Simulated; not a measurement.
Starting geometry of a relaxation of a model of amorphous Si32O70H4 on silicon (001), as a machine-learned potential (CHGNet) left it. It is a model cell: composition and starting density were chosen by hand.

```
CELL_PARAMETERS angstrom
     11.60362     0.00000     0.00000
      0.00000    11.60362     0.00000
      0.00000     0.00000    26.29287
ATOMIC_POSITIONS crystal
  Si 0.13350 0.19707 0.00815
  Si 0.13990 0.51654 0.02242
  Si 0.16192 0.83499 0.01375
  Si 0.50735 0.14490 0.00236
  Si 0.41187 0.52671 0.00895
  Si 0.43656 0.84772 0.01850
  Si 0.78177 0.18719 0.00725
  Si 0.86860 0.50860 0.01360
  Si 0.82912 0.84555 0.01598
  Si 0.14211 0.01412 0.05460
  Si 0.14051 0.34316 0.06771
  Si 0.14292 0.68346 0.07149
  Si 0.47789 0.00835 0.06731
  Si 0.46090 0.37107 0.06349
  Si 0.47082 0.67829 0.06317
  Si 0.81356 0.01172 0.06537
  Si 0.81063 0.34541 0.06216
  Si 0.81836 0.67464 0.06305
  Si 0.98233 0.00794 0.11791
  Si 0.97273 0.33726 0.11729
  Si 0.97557 0.67610 0.11982
  Si 0.30792 0.00943 0.11825
  Si 0.30756 0.34267 0.11863
  Si 0.31273 0.67607 0.11978
  Si 0.64699 0.00610 0.11634
  Si 0.63923 0.34756 0.11158
  Si 0.64580 0.67392 0.11269
  Si 0.98267 0.17253 0.16938
  Si 0.98056 0.50475 0.16887
  Si 0.98433 0.84274 0.16996
  Si 0.31235 0.17440 0.16942
  Si 0.31191 0.50744 0.17002
  Si 0.31235 0.84284 0.16994
  Si 0.64589 0.17610 0.16606
  Si 0.64623 0.50796 0.16562
  Si 0.64785 0.83825 0.16680
  Si 0.14988 0.17339 0.22331
  Si 0.14772 0.50404 0.22255
  Si 0.14969 0.83720 0.22344
  Si 0.48093 0.17152 0.21929
  Si 0.48100 0.50549 0.21908
  Si 0.48104 0.83977 0.21948
  Si 0.81539 0.17033 0.21921
  Si 0.81386 0.50327 0.21814
  Si 0.81590 0.83985 0.21886
  Si 0.15477 0.00420 0.27480
  Si 0.15369 0.34054 0.27624
  Si 0.15111 0.66606 0.27608
  Si 0.48262 0.00462 0.27216
  Si 0.48088 0.33733 0.27044
  Si 0.47896 0.67216 0.27045
  Si 0.81787 0.00384 0.27182
  Si 0.82422 0.33619 0.27049
  Si 0.82038 0.67113 0.26851
  Si 0.98792 0.99923 0.32469
  Si 0.98837 0.33908 0.32856
  Si 0.97927 0.65899 0.32489
  Si 0.32145 0.00140 0.32797
  Si 0.32219 0.33666 0.32807
  Si 0.32181 0.66373 0.32829
  Si 0.64989 0.00130 0.32284
  Si 0.65285 0.32895 0.31648
  Si 0.65174 0.67666 0.31601
  Si 0.99419 0.16650 0.37572
  Si 0.96136 0.50230 0.38530
  Si 0.99621 0.82447 0.37458
  Si 0.32238 0.17044 0.38089
  Si 0.34483 0.49796 0.38245
  Si 0.32603 0.82780 0.38089
  Si 0.65047 0.16957 0.37194
  Si 0.66191 0.50313 0.35758
  Si 0.65133 0.83201 0.37298
  Si 0.15288 0.14396 0.43187
  Si 0.26808 0.46874 0.46471
  Si 0.15768 0.80343 0.43035
  Si 0.49254 0.19722 0.42974
  Si 0.52992 0.51516 0.42100
  Si 0.49731 0.82463 0.43211
  Si 0.82088 0.17695 0.41922
  Si 0.78724 0.35945 0.45530
  Si 0.82334 0.82322 0.41867
  Si 0.14594 0.96340 0.48336
  Si 0.16267 0.29822 0.48872
  Si 0.13367 0.61443 0.47079
  Si 0.55726 0.97011 0.48644
  Si 0.57013 0.36023 0.47450
  Si 0.55096 0.66356 0.48311
  Si 0.82189 0.00148 0.46005
  Si 0.98203 0.31544 0.53774
  Si 0.96006 0.93882 0.51930
  Si 0.98780 0.27289 0.83014
  Si 0.15228 0.39580 0.75086
  Si 0.33949 0.21507 0.57730
  Si 0.48362 0.75228 0.68007
  Si 0.83233 0.20727 0.62762
  Si 0.48613 0.41003 0.64002
  Si 0.11647 0.86885 0.90234
  Si 0.61818 0.55876 0.64213
  Si 0.29375 0.97041 0.58890
  Si 0.34317 0.33408 0.73526
  Si 0.59670 0.72633 0.83034
  Si 0.49472 0.87986 0.78676
  Si 0.32234 0.88091 0.83421
  Si 0.97822 0.52965 0.68315
  Si 0.22295 0.77224 0.66260
  Si 0.81651 0.41753 0.70251
  Si 0.96870 0.86383 0.80738
  Si 0.62036 0.76408 0.94765
  Si 0.75102 0.29447 0.80007
  Si 0.15050 0.14232 0.89838
  Si 0.52016 0.15948 0.79087
  Si 0.57794 0.17744 0.60885
  Si 0.81582 0.72040 0.49669
  Si 0.82071 0.33710 0.90678
  Si 0.78629 0.83812 0.77869
  Si 0.42250 0.46957 0.52595
  Si 0.17681 0.84506 0.74550
  Si 0.97690 0.99979 0.63519
  Si 0.49098 0.94109 0.60211
  Si 0.40397 0.11067 0.88979
  Si 0.86095 0.76732 0.67186
  Si 0.05630 0.64045 0.59003
  O  0.46720 0.60596 0.52921
  O  0.87308 0.22163 0.80176
  O  0.77098 0.40375 0.76221
  O  0.42257 0.23206 0.75911
  O  0.72519 0.71805 0.80069
  O  0.62867 0.78571 0.88587
  O  0.00066 0.84988 0.86821
  O  0.86544 0.08068 0.65173
  O  0.94562 0.35296 0.87809
  O  0.78363 0.82681 0.71631
  O  0.83506 0.46409 0.41499
  O  0.54521 0.27959 0.64900
  O  0.93425 0.25625 0.59141
  O  0.69515 0.99989 0.49047
  O  0.44840 0.11194 0.94740
  O  0.23917 0.94541 0.53318
  O  0.23038 0.89818 0.63407
  O  0.94563 0.86648 0.64888
  O  0.45029 0.26491 0.02017
  O  0.30115 0.84546 0.99758
  O  0.49614 0.83611 0.72865
  O  0.81509 0.28822 0.67771
  O  0.82547 0.23445 0.94732
  O  0.52536 0.02325 0.77859
  O  0.28108 0.17499 0.88017
  O  0.56258 0.04672 0.63141
  O  0.56334 0.63963 0.68838
  O  0.49749 0.85527 0.95628
  O  0.49473 0.17478 0.85196
  O  0.40358 0.40991 0.69118
  O  0.17155 0.68595 0.61907
  O  0.71910 0.84504 0.97379
  O  0.64574 0.21637 0.77936
  O  0.71328 0.19509 0.59395
  O  0.28025 0.10754 0.60685
  O  0.23042 0.81505 0.87379
  O  0.67571 0.69911 0.50932
  O  0.13864 0.00720 0.91129
  O  0.89732 0.81070 0.53157
  O  0.09355 0.81347 0.95793
  O  0.01674 0.52484 0.62190
  O  0.26718 0.51955 0.99408
  O  0.34996 0.71529 0.67279
  O  0.26639 0.24235 0.52739
  O  0.03632 0.09625 0.02232
  O  0.23950 0.10533 0.02212
  O  0.06553 0.16740 0.85049
  O  0.06244 0.78596 0.77381
  O  0.23848 0.93527 0.78840
  O  0.06053 0.35409 0.79275
  O  0.94036 0.66329 0.69609
  O  0.09239 0.49782 0.71822
  O  0.40662 0.41747 0.58643
  O  0.86619 0.36456 0.50746
  O  0.03564 0.54964 0.43447
  O  0.53323 0.92284 0.54396
  O  0.79297 0.46068 0.93798
  O  0.47685 0.18974 0.56456
  O  0.48550 0.08495 0.47153
  O  0.28126 0.42687 0.77645
  O  0.21153 0.28922 0.71628
  O  0.71960 0.49164 0.67311
  O  0.97372 0.00889 0.57279
  O  0.08465 0.61071 0.53125
  O  0.38399 0.97334 0.87719
  O  0.72481 0.33095 0.85985
  O  0.64442 0.16109 0.99242
  O  0.00763 0.51294 0.99464
  O  0.53071 0.82362 0.63086
  O  0.12157 0.22439 0.94682
  H  0.45386 0.89131 0.92702
  H  0.78654 0.72269 0.63047
  H  0.79011 0.53095 0.91752
  H  0.86956 0.60680 0.50034
```

All values below come from PBE, scalar-relativistic without spin-orbit coupling (plane waves to 420 eV, PAW). Sampling: the zone centre alone; Fermi-Dirac width 0.05 eV; no spin polarisation. One k-point is coarse where levels lie close to the Fermi energy, as here: forces can move by some tenths of an eV/Å on a denser mesh. The cell may change along c alone.

Cut-offs for bonds: Si-Si 2.60 Å, Si-O 2.06 Å, Si-H 1.70 Å, O-O 1.58 Å, O-H 1.16 Å, H-H 0.90 Å. Two cations that share two anions don't count as bonded, nor two that share one unless they lie closer than Si-Si 2.38 Å.

Question: What does the relaxation do?

Answer: The energy falls by 59 meV/atom in 47 steps, and the largest force component goes from 3.55 to 0.015 eV/Å. Self-consistency was reached. The volume changes by -2.0 %, to 3468.8 Å³ (the energy change holds a step of up to some meV/atom where a fresh plane-wave basis is taken at the new cell). Stress components of up to 1.6 GPa stay. Mean coordination at one set of cut-offs (metal atoms count anions alone where O, N, F or Cl are present; crystal and film together): Si 3.89 to 3.92, O 2.01 to 2.06, H 1.00 to 1.00. A later run seeded with moments kept them and lay lower, so this end isn't the lowest state found.

Question: Which 6 atoms move most, and how (Å, apart from the cell's own change and a common shift)?

Answer: 
| atom | dx | dy | dz |
|---|---|---|---|
| H195 | -1.67 | 1.40 | 1.87 |
| O170 | -0.92 | 1.32 | -0.08 |
| Si117 | -1.03 | 1.00 | -0.42 |
| Si101 | 0.17 | -1.43 | 0.40 |
| Si115 | -1.20 | -0.12 | 0.38 |
| O153 | -0.71 | 0.96 | -0.13 |
